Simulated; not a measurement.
We consider SiS2 (Ibam, No. 72), described by r²SCAN+rVV10 (plane waves, PAW).

Settings: plane-wave cutoff 560 eV, 8×8×8 k mesh, Fermi–Dirac smearing 0.01 eV, scalar-relativistic PAW data made under PBE.

Computed at the level's own relaxed cell.

Question: Give the computed direct gap at Γ, band gap, smallest direct gap on the k points sampled and equilibrium volume per atom.

Answer: 
direct gap at Γ: 4.37 eV
band gap: 3.09 eV (indirect)
smallest direct gap on the k points sampled: 3.43 eV
equilibrium volume per atom: 24.32 Å³/atom

Note: the bulk modulus comes from volumes at which shape and atoms were relaxed.

The computed numbers hold no vibrational or temperature effects.

Computing time: around 25 core-minutes (rough).
